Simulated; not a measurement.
Consider an 18-atom supercell of NbSi2 (space group P6_222, No. 180; a = 4.7675 Å, c = 6.5758 Å) at its relaxed geometry.

Computed with PBEsol (PAW; 420 eV plane waves; without spin-orbit coupling).

Base values:

The pressure comes out as 0.0 GPa.

Modification: a neutral Nb on a Si site (antisite), atoms relaxed at fixed cell, starting from a slightly rattled geometry.

Tabulated Pauling electronegativity and covalent radius: Si 1.90, 1.11 Å; Nb 1.60, 1.64 Å.

What happens to the pressure?

The pressure goes from zero to 6.6 GPa.

Predict the new shift of the substituted atom off its lattice site.

The shift of the substituted atom off its lattice site comes out as 0.78 Å.

How does this affect the largest displacement of a host atom from its site in the perfect cell?

The largest displacement of a host atom from its site in the perfect cell amounts to 0.76 Å.

In so small a cell the defect repeats every few ångströms: this is an ordered compound, not a dilute defect. All final runs are without spin polarisation. The defect cell, Nb7Si11, has an odd electron count. The defect cell is not spin-polarised.
